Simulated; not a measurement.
The reference is CsSnI₃ in the cubic perovskite structure (space group Pm-3m, No. 221).

```
CELL_PARAMETERS angstrom
      6.27131     0.00000     0.00000
      0.00000     6.27131     0.00000
      0.00000     0.00000     6.27131
ATOMIC_POSITIONS crystal
  Cs 0.00000 0.00000 0.00000
  Sn 0.50000 0.50000 0.50000
  I  0.50000 0.00000 0.50000
  I  0.00000 0.50000 0.50000
  I  0.50000 0.50000 0.00000
```

Cartesian axes are those of the cell as printed.

All numbers come from PBE (PAW; 420 eV plane waves; without spin-orbit coupling).

For the base:

The band gap comes out as 0.45 eV. The hole mass is 0.048 mₑ (at R).

Now apply this change: compressive biaxial strain of 1.50 % in the plane normal to [111], as in epitaxy on a mismatched substrate; the out-of-plane cell vector and the atoms relax.

**Question.** Estimate the effect on the out-of-plane strain, band gap, in-plane stress and hole mass.

**Answer.** The out-of-plane strain is +2.29 %; the band gap shrinks by 0.05 eV, from 0.45 eV to 0.40 eV; the mean in-plane stress (compression positive) comes out as +0.3 GPa; the hole mass changes from 0.048 mₑ (at R) to 0.044 mₑ (at R).

With I present, leaving out spin-orbit coupling can change the band edges. Effective masses come from finite differences of ±0.01 Å⁻¹. Stability against distortions was not tested. Many cubic perovskites are stable only at high temperature; tilts and polar distortions were not tested.
